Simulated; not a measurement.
A periodic model of amorphous C80:

```xyz
80
Lattice="9.2304 0.0000 0.0000 0.0000 9.2304 0.0000 0.0000 0.0000 9.2304" Properties=species:S:1:pos:R:3 pbc="T T T"
C      2.9330     1.7604     8.5206
C      3.0126     1.1273     6.1456
C      8.2638     4.9803     8.0280
C      4.7329     4.2409     4.9103
C      8.8945     1.4036     0.6476
C      0.6751     7.4415     6.6237
C      6.0888     3.5995     1.0088
C      8.5678     4.1477     5.8299
C      3.6781     8.7972     2.0691
C      1.4769     8.2842     5.7887
C      1.7221     2.5644     0.9015
C      7.7975     3.5120     8.0386
C      6.7858     8.8145     5.8302
C      7.6835     1.3650     4.6641
C      0.8789     4.4617     2.2512
C      0.2210     6.2722     6.0631
C      7.9405     1.7408     3.3252
C      6.0985     7.5866     5.9971
C      8.2588     8.0653     0.8433
C      6.7014     2.9235     9.0528
C      2.8549     2.8983     0.1238
C      9.1432     4.6097     4.5382
C      6.0014     1.6257     8.9251
C      1.6385     8.1150     4.4245
C      9.1199     4.0666     3.2603
C      3.8767     3.1874     6.9335
C      5.8116     6.4617     5.0940
C      8.1691     5.9810     8.9932
C      5.9268     5.0886     2.9375
C      5.5638     7.5755     7.2755
C      3.0819     7.4476     1.9424
C      2.2241     9.2171     3.8241
C      7.5567     1.8281     6.0145
C      5.6474     8.6587     8.1700
C      8.7820     5.2084     6.7269
C      3.4822     6.5857     0.8529
C      3.6168     1.9472     4.9784
C      6.4635     4.8528     1.5833
C      8.1517     2.6239     0.0195
C      8.7432     2.7538     1.3611
C      0.5392     7.9541     7.9370
C      6.9602     7.3530     2.9448
C      4.5443     5.4318     7.1005
C      3.9098     4.3190     7.7518
C      8.2534     0.2140     1.2626
C      7.4742     7.0972     1.6476
C      5.2674     2.6059     1.6422
C      5.0427     5.3950     5.7080
C      8.8115     7.3915     8.9371
C      0.7918     3.3885     1.3918
C      1.5412     9.0688     7.8788
C      7.9409     3.0621     6.5498
C      3.2500     4.2276     9.0923
C      4.6128     0.0553     1.0789
C      0.5303     5.9116     4.7151
C      6.9211     0.7025     6.7183
C      2.8692     5.2830     0.8345
C      1.3290     6.8275     3.8509
C      2.0710     6.6106     2.6604
C      5.1100     4.0554     3.5556
C      1.9300     0.7628     8.8188
C      5.2331     1.3768     0.8555
C      6.2575     0.6517     7.9465
C      7.2511     0.0243     4.6145
C      2.1037     0.0607     6.5312
C      1.1158     1.3603     0.5148
C      7.7674     0.4868     2.5188
C      3.2742     0.4732     3.1136
C      7.2643     8.6724     3.3672
C      3.3772     1.9186     7.2526
C      8.3523     2.9219     2.7581
C      4.7718     6.5734     7.8500
C      7.3494     5.8606     0.9900
C      4.3512     7.0588     9.1322
C      6.2374     6.3094     3.6906
C      4.7093     2.7900     2.9313
C      1.9494     5.3445     1.9692
C      3.8797     1.7570     3.6044
C      4.8862     8.3684     0.0642
C      4.1023     3.1705     5.5455
```

These are PBE-D3(BJ), scalar-relativistic without spin-orbit coupling (plane waves to 420 eV, PAW) values and carry that method's errors. In the spin-polarised cell the level spacing at the Fermi energy can part levels of unlike spin.

Preparation: random packing, a CHGNet melt and quench, and a DFT relaxation. The hot cell started wider than the set density and was brought back towards it in steps. It is the lowest in DFT energy of 2 quenches. It is a model cell: composition and starting density were chosen by hand, and all elements were melted together. The geometry includes D3(BJ) dispersion. A short ab initio anneal came between quench and relaxation. Its density started from a set value of 2.21 and ended at 2.03 g/cm³. Cooling (nominally 410 K/ps over its main leg) ran many orders faster than in experiment, which tends to leave more defects and strain. Values belong to this one cell and scatter from quench to quench. The volume was free in the relaxation, at fixed shape. Stress components on the final sampling reach 4.8 GPa. On a 2×2×2 Γ-centred mesh force components of up to 0.54 eV/Å stay, since the relaxation ran on one k-point at (1/4, 1/4, 1/4).

Cut-offs for bonds: C-C 1.72 Å.

Q: Give the coordination numbers, mean bond lengths and angles.

A: 
```
Quantity                                                Value
----------------------  -------------------------------------
Mean coordination of C   3.05 (1 with 2, 74 with 3, 5 with 4)
Mean C-C bond           1.440 Å (spread 0.049 Å, 122 counted)
Bond angle at C                     mean 118.4°, spread 13.6°
```

Q: Which atoms depart from the most common coordination of their element?

A: C5 has 4 (C66 1.46 Å, C45 1.48 Å, C40 1.53 Å, C39 1.56 Å); C12 has 4 (C3 1.54 Å, C39 1.54 Å, C52 1.56 Å, C20 1.61 Å); C20 has 4 (C23 1.48 Å, C39 1.49 Å, C7 1.50 Å, C12 1.61 Å); C32 has 2 (C68 1.36 Å, C24 1.38 Å); C39 has 4 (C40 1.47 Å, C20 1.49 Å, C12 1.54 Å, C5 1.56 Å); C40 has 4 (C50 1.43 Å, C71 1.46 Å, C39 1.47 Å, C5 1.53 Å).
